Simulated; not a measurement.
A structure of rock-salt TiN (1 1 0) on alpha cristobalite (1 0 0), 1 Si on Ti sites at each interface (film strained to the substrate, faces as cut) off equilibrium:

```
CELL_PARAMETERS angstrom
      7.09931     0.00024     0.02809
     -0.00044     5.08284     0.04665
     -2.24796    -1.04691    23.85780
ATOMIC_POSITIONS crystal
  Si 0.89706 0.94706 0.09844
  Si 0.64558 0.44828 0.09733
  O  0.01367 0.85758 0.04515
  O  0.71840 0.75101 0.10158
  O  0.49010 0.41428 0.04300
  O  0.81883 0.24446 0.08850
  O  0.02608 0.94440 0.15743
  O  0.56110 0.39060 0.15606
  Si 0.95823 0.99397 0.31395
  Si 0.42652 0.36465 0.20642
  Si 0.71439 0.49231 0.31327
  Si 0.18214 0.86488 0.20728
  O  0.10097 0.90118 0.26811
  O  0.77564 0.79881 0.30883
  O  0.53811 0.43891 0.26673
  O  0.88995 0.29524 0.30206
  O  0.36340 0.05786 0.20602
  O  0.06229 0.98370 0.37716
  O  0.24445 0.55925 0.19754
  O  0.65420 0.44748 0.37606
  Si 0.02214 0.01172 0.52033
  Si 0.49037 0.41082 0.41824
  Si 0.78067 0.48766 0.52010
  Si 0.24585 0.90559 0.41871
  O  0.19423 0.92002 0.48385
  O  0.85913 0.78583 0.51756
  O  0.57683 0.47527 0.48265
  O  0.92841 0.28056 0.49440
  O  0.41898 0.10695 0.41141
  O  0.09258 0.08464 0.58594
  O  0.31314 0.60758 0.40303
  O  0.74955 0.41278 0.58514
  N  0.43592 0.19385 0.65265
  N  0.78906 0.91263 0.65070
  N  0.15784 0.63221 0.65212
  N  0.14203 0.09203 0.70874
  N  0.47601 0.75986 0.70996
  N  0.81217 0.42232 0.70807
  N  0.16700 0.60012 0.77661
  N  0.49469 0.27110 0.77672
  N  0.83286 0.93371 0.77576
  N  0.84900 0.44666 0.83954
  N  0.18264 0.11324 0.84063
  N  0.51912 0.77727 0.84017
  N  0.87173 0.95798 0.90680
  N  0.20565 0.62375 0.90911
  N  0.53720 0.28877 0.90618
  N  0.58308 0.85211 0.96372
  N  0.86089 0.41744 0.96269
  N  0.22060 0.13402 0.96404
  Ti 0.30887 0.42678 0.70782
  Ti 0.64325 0.10035 0.71162
  Ti 0.97439 0.75368 0.71141
  Si 0.29229 0.92202 0.66346
  Ti 0.64392 0.58795 0.64999
  Ti 0.94332 0.21937 0.64321
  Ti 0.02285 0.76940 0.84293
  Ti 0.34708 0.45265 0.84236
  Ti 0.68563 0.11101 0.83663
  Ti 0.99119 0.27857 0.77324
  Ti 0.33022 0.93715 0.77895
  Ti 0.66724 0.59441 0.77492
  Si 0.71888 0.13285 0.95276
  Ti 0.06292 0.82590 0.97132
  Ti 0.38635 0.44389 0.97071
  Ti 0.70519 0.62473 0.90807
  Ti 0.03932 0.29922 0.90428
  Ti 0.36862 0.94724 0.90582
```

Computed with PBE (plane waves to 420 eV, PAW). Scalar-relativistic, without spin–orbit coupling; the runs are not spin-polarised. Its k-point mesh 4×5×1, Fermi–Dirac width 0.05 eV.

Task: What forces act on the atoms (eV/Å, in the order given), and what is the pressure?

Result: 
| atom | Fx | Fy | Fz |
|---|---|---|---|
| Si1 | -0.023 | -0.095 | -0.194 |
| Si2 | 0.023 | 0.029 | -0.123 |
| O3 | 0.059 | 0.130 | 0.088 |
| O4 | 0.022 | 0.000 | 0.020 |
| O5 | -0.028 | -0.009 | 0.200 |
| O6 | 0.008 | 0.046 | 0.053 |
| O7 | 0.035 | -0.057 | 0.141 |
| O8 | -0.066 | -0.013 | 0.061 |
| Si9 | 0.022 | 0.057 | -0.082 |
| Si10 | 0.034 | -0.015 | -0.118 |
| Si11 | 0.021 | 0.021 | -0.068 |
| Si12 | -0.002 | 0.000 | -0.124 |
| O13 | -0.034 | 0.012 | 0.107 |
| O14 | 0.052 | -0.056 | 0.014 |
| O15 | 0.024 | -0.022 | 0.139 |
| O16 | -0.065 | -0.045 | 0.042 |
| O17 | 0.019 | -0.006 | 0.032 |
| O18 | 0.117 | -0.146 | 0.073 |
| O19 | -0.022 | 0.029 | 0.009 |
| O20 | -0.085 | 0.015 | 0.036 |
| Si21 | 0.043 | 0.006 | 0.252 |
| Si22 | 0.077 | -0.009 | -0.068 |
| Si23 | -0.063 | 0.143 | -0.324 |
| Si24 | -0.036 | 0.022 | -0.082 |
| O25 | -0.059 | 0.036 | -0.026 |
| O26 | -0.014 | -0.084 | -0.063 |
| O27 | 0.090 | -0.070 | 0.123 |
| O28 | -0.118 | 0.000 | -0.014 |
| O29 | 0.001 | 0.023 | 0.042 |
| O30 | 0.175 | -0.131 | 0.073 |
| O31 | -0.025 | 0.045 | 0.074 |
| O32 | 0.356 | -0.031 | -0.136 |
| N33 | 0.240 | 0.278 | 0.295 |
| N34 | 0.117 | 0.012 | 0.072 |
| N35 | -0.176 | -0.159 | 0.301 |
| N36 | 0.114 | -0.045 | 0.122 |
| N37 | -0.064 | 0.085 | 0.178 |
| N38 | 0.059 | -0.034 | 0.149 |
| N39 | -0.049 | 0.065 | -0.054 |
| N40 | -0.016 | 0.045 | -0.005 |
| N41 | -0.003 | -0.057 | 0.061 |
| N42 | 0.023 | -0.002 | 0.031 |
| N43 | 0.008 | 0.025 | -0.062 |
| N44 | 0.018 | 0.010 | -0.020 |
| N45 | -0.001 | 0.022 | 0.065 |
| N46 | -0.056 | 0.030 | -0.053 |
| N47 | 0.017 | -0.026 | 0.069 |
| N48 | -0.023 | 0.062 | -0.014 |
| N49 | 0.068 | -0.086 | 0.014 |
| N50 | 0.006 | -0.030 | 0.010 |
| Ti51 | -0.016 | -0.054 | 0.090 |
| Ti52 | -0.038 | -0.157 | -0.257 |
| Ti53 | 0.219 | 0.015 | -0.143 |
| Si54 | -0.125 | 0.107 | -0.994 |
| Ti55 | -0.454 | -0.075 | 0.071 |
| Ti56 | -0.327 | 0.160 | 0.104 |
| Ti57 | 0.007 | 0.061 | -0.074 |
| Ti58 | 0.019 | -0.020 | -0.050 |
| Ti59 | -0.051 | 0.021 | 0.044 |
| Ti60 | -0.030 | 0.005 | 0.004 |
| Ti61 | 0.091 | -0.152 | 0.071 |
| Ti62 | -0.021 | 0.125 | -0.096 |
| Si63 | -0.047 | 0.020 | 0.070 |
| Ti64 | 0.056 | -0.049 | -0.054 |
| Ti65 | -0.090 | -0.025 | -0.133 |
| Ti66 | -0.040 | 0.012 | -0.389 |
| Ti67 | -0.156 | -0.027 | 0.200 |
| Ti68 | 0.182 | 0.014 | 0.218 |

Pressure: 3.66 GPa.
